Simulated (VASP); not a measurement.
# PbSe: shear stress against shear

PbSe (rock salt, Fm-3m, 28.371 Å³/atom and stress up to 0.09 GPa in the relaxed cell, cube axes along x, y and z) under an engineering shear γ in the xy plane. PBEsol in VASP (plane waves, PAW), 480 eV, 10×10×10 Γ-centred mesh, Gaussian smearing 0.05 eV; ions are relaxed, or left where forces stay under 0.02 eV/Å, within the symmetry of each cell. Stress is positive for a compressed cell.

Here s stands for strain and y for shear stress.

| strain (%) | shear stress (GPa) |
|---|---|
| 0.00 | 0.00 |
| 0.50 | -0.09 |
| 1.00 | -0.17 |
| 1.50 | -0.26 |
| 3.00 | ? |

Fit y of the 4 rows that show it with a straight line. Means: s 0.75000, y -0.130. About the means, the sum of products is -0.21500 and the sum of squares of s is 1.2500; the slope is their ratio. Least squares gives y = -0.001 - 0.1720·s. Residuals (row less fit): 0.001, -0.003, 0.003, -0.001; standard error 0.003 (degrees of freedom: 2). The slope gives the elastic constant C44 = 17.2 ± 0.3 GPa (± standard error of the fit, which holds the terms cut off).

### Question
What does the fit predict for y at s = 3.00, and how far is the calculated value from it?

### Answer
y = -0.001 - 0.1720 × 3.0 = -0.517 GPa. The calculation gives -0.51 GPa, 0.007 GPa above the prediction (1.4 % of the range of y in the table). The row lies outside the fitted rows, so this is an extrapolation. The scatter of the fitted rows lies at the last printed digit.

This level leaves no gap over 0.05 eV at strain 3.00 %. Spin-orbit coupling is left out, which can shift these values for the heavy elements here. Rows are the converged runs of the series near zero and its far end, less any whose ions stayed unrelaxed beside relaxed ones; series whose fitted rows scatter by over a few per cent of the range, as at a crossing or softening among them, aren't shown in this form. Most that stay on the fit to the last digits aren't either.
